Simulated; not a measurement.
**What pressure 3 GPa does to KCl**

The reference is KCl in the rock salt structure (space group Fm-3m, No. 225; a = 6.243 Å).

It is then changed as follows: cell and atoms relaxed at a pressure of 3 GPa, with the rock salt structure kept. Real KCl transforms to the CsCl structure below this pressure, so the changed cell is a metastable phase.

The values are results of DFT with PBEsol, PAW potentials and a 420 eV plane-wave cutoff, scalar-relativistic without spin-orbit coupling, not measurements. k-mesh 9×9×9 (Γ-centred); smearing 0.05 eV (Fermi–Dirac).

| quantity | base | changed | shift |
|---|---|---|---|
| density | 2.04 g/cm³ | 2.29 g/cm³ | +0.260 g/cm³ |
| shortest interatomic distance | 3.121 Å | 2.999 Å | -0.122 Å |
| enthalpy H = E + PV relative to the base's energy | – | +0.53 eV/atom | – |
| band gap | 5.10 eV | 5.53 eV | +0.423 eV |
| gap character | direct at Γ | direct at Γ | – |
| electron mass | 0.43 mₑ (at Γ) | 0.42 mₑ (at Γ) | – |
| valley order (the lowest conduction-band minima on the path, energy above the VBM, named in the base's zone) | Γ 5.10 eV; X along ⟨100⟩ 6.37 eV | Γ 5.53 eV; X along ⟨100⟩ 6.19 eV | – |

Load acts through the strain it causes; cell and atoms are relaxed under it. Effective masses come from finite differences of ±0.01 Å⁻¹. Whether these cells are dynamically stable was not tested.
